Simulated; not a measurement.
A self-consistent single point of TaN (P3m1, 2 atoms in the cell) with the unnamed code.

Level of theory: PBEsol, harder PAW files (source: dft) made with PBE (plane waves; the unnamed code).

```
CELL_PARAMETERS angstrom
      2.94876     0.00000     0.00000
     -1.47438     2.55370     0.00000
      0.00000     0.00000     2.89885
ATOMIC_POSITIONS crystal
  Ta 0.00000 0.00000 0.51725
  N  0.66667 0.33333 0.00000
```

Reference input (self-consistent single point, DFT, PBEsol, plane waves, default PAW files made with PBE): basis.ecutwfc = 30.9 Ry; kpoints.mp_grid.grid = 13 13 11; hamiltonian.xc = pbesol; hamiltonian.pseudopotentials = {kind: paw} (the program's default PAW files); scf.occupations.method = fermi_dirac; scf.occupations.width = 0.0073 Ry. This run's input differs from it in these lines:

Unnamed-code input:
```diff
@@ -9,3 +9,3 @@
 basis:
-  ecutwfc: 30.9 Ry
+  ecutwfc: 35.3 Ry
 kpoints:
@@ -17,2 +17,3 @@
     kind: paw
+    source: dft
 scf:
```

Output, abridged:

```
SCF iter   1: F=—  HF=-17036.065624 eV  |F-HF|=—  |Δ(HF+E_count)|=         —  Δρ=5.40e-2  dr2=2.62e-1  ethr=3.10e-3  ⟨swp⟩=5.3  Hψ=15168  notcnv=0
all-band conjugate gradients solve this SCF's bands
preconditioner: auto → none
SCF iter   2: F=—  HF=-17036.062238 eV  |F-HF|=—  |Δ(HF+E_count)|=   3.39e-3  Δρ=3.26e-2  dr2=1.13e-1  ethr=8.17e-4  ⟨swp⟩=2.0  Hψ=6070  notcnv=0
SCF iter   3: F=—  HF=-17036.052874 eV  |F-HF|=—  |Δ(HF+E_count)|=   9.36e-3  Δρ=3.57e-3  dr2=1.58e-3  ethr=3.54e-4  ⟨swp⟩=2.0  Hψ=5681  notcnv=0
SCF iter   4: F=—  HF=-17036.051722 eV  |F-HF|=—  |Δ(HF+E_count)|=   1.15e-3  Δρ=1.41e-3  dr2=2.07e-4  ethr=4.93e-6  ⟨swp⟩=2.0  Hψ=7205  notcnv=0
SCF iter   5: F=—  HF=-17036.051596 eV  |F-HF|=—  |Δ(HF+E_count)|=   1.26e-4  Δρ=3.46e-4  dr2=1.40e-5  ethr=6.46e-7  ⟨swp⟩=2.0  Hψ=7058  notcnv=0
SCF iter   6: F=—  HF=-17036.051599 eV  |F-HF|=—  |Δ(HF+E_count)|=   2.62e-6  Δρ=6.33e-5  dr2=3.62e-7  ethr=4.39e-8  ⟨swp⟩=3.0  Hψ=6906  notcnv=0
SCF iter   7: F=-17036.051599 eV  HF=-17036.051599 eV  |F-HF|=6.82e-9  |Δ(HF+E_count)|=   1.40e-7  Δρ=1.06e-5  dr2=1.63e-8  ethr=3.13e-10  ⟨swp⟩=6.0  Hψ=18294  notcnv=0
SCF 1 converged in 7 iterations: F = -17036.051599 eV  dr2 = 1.63e-8
Free energy (F): -17036.051599 eV
Internal energy: -17036.048585 eV  (E = F + TS)
E sigma→0 (E₀):  -17036.050092 eV
Entropy (-TS):   -0.003013 eV (-1.507 meV/atom)
Fermi energy:    23.195938 eV
--- Forces (eV/Å), atoms counted from 1 ---
  atom   1  Ta     0.00000000     0.00000000    -0.64072772
  atom   2  N      0.00000000     0.00000000     0.64101243
--- Stress (GPa, compression-positive) ---
       -7.285465       0.000000      -0.000000
        0.000000      -7.285465       0.000000
       -0.000000       0.000000      -8.824851
  P = ⅓ Tr σ = -7.7986 GPa (-77.986 kbar)
  The stress holds the Pulay correction. Without it, at fixed plane waves, as pw.x and ABINIT print it: P = -20.3602 GPa
```

The run converged in 7 iterations. Against the reference run the pressure goes from -8.66 to -7.80 GPa and the largest force hardly changes (0.651 to 0.641 eV/Å).

The starting cell comes from a database of computed structures (which also holds hypothetical and non-ambient phases and stackings), without a prior relaxation at this level. Its lattice was rescaled by up to half a per cent. One atom was moved a little off its site on purpose. Spin polarisation is off. The unnamed code's pressure includes its estimate of the finite-basis (Pulay) stress. Without the estimate this run gives -20.36 GPa. The cutoff lies below the one recommended for these files.
